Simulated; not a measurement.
Take TiO$_{2}$ in the anatase structure (space group I4_1/amd, No. 141; a = 3.7698 Å, c = 9.5518 Å) as the base.

Levels (PAW): PBEsol (420 eV, scalar-relativistic without spin-orbit coupling); r2SCAN (500 eV, without spin-orbit coupling); HSE06 (420 eV, spin-orbit coupling left out).

At the geometry relaxed with PBEsol, these levels gave the following band gaps, in shuffled order: (a) 2.54 eV, (b) 2.11 eV, (c) 3.65 eV.

**Question.** Match each gap to its level.

**Answer.** (a) r2SCAN; (b) PBEsol; (c) HSE06.

Single points use the geometry relaxed with PBEsol. The hybrid gap comes from the SCF mesh plus the semilocal run's edge points and a few special points and is an upper bound. No phonon test of stability was made. The final runs are not spin-polarised.
